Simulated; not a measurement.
Start from PbTe in the rock salt structure (space group Fm-3m, No. 225; a = 6.569 Å).

(Cell as relaxed with PBE.)

Levels (PAW): PBE (420 eV, no SOC); PBEsol (420 eV, no SOC).

Each level relaxes its own structure.

| base | PBE | PBEsol |
|---|---|---|
| volume per atom | 35.43 Å³ | 33.42 Å³ |
| lattice parameter a | 6.569 Å | 6.442 Å |
| band gap | 0.83 eV | 0.65 eV |

Now apply this change: an isotropic linear strain of +5.59 %; the atoms relax in the strained cell.

```csv
quantity,PBE,PBEsol
"valley order (the lowest conduction-band minima on the path, energy above the VBM, named in the base's zone)","L along ⟨111⟩ 1.03 eV; a point along ⟨110⟩, about 0.6 Å⁻¹ from Γ 1.49 eV; a point along ⟨100⟩, about 0.3 Å⁻¹ from Γ 1.84 eV",…
electron mass,"0.38 mₑ along k, 0.12 mₑ across (at L)",…
```

### Question
What does PBEsol give?

### Answer

- valley order (the lowest conduction-band minima on the path, energy above the VBM, named in the base's zone), PBEsol: L along ⟨111⟩ 0.92 eV; a point along ⟨110⟩, about 0.6 Å⁻¹ from Γ 1.43 eV; a point along ⟨100⟩, about 0.3 Å⁻¹ from Γ 1.85 eV
- electron mass, PBEsol: 0.34 mₑ along k, 0.11 mₑ across (at L)

Both order the valleys alike. Neither level is exact; PBEsol is the comparison here, not a measurement.

With Pb and Te present, leaving out spin-orbit coupling can change the band edges. Masses are band curvatures over ±0.01 Å⁻¹ around the edge. Along k means along the line from Γ to the band edge. No phonon test of stability was made.
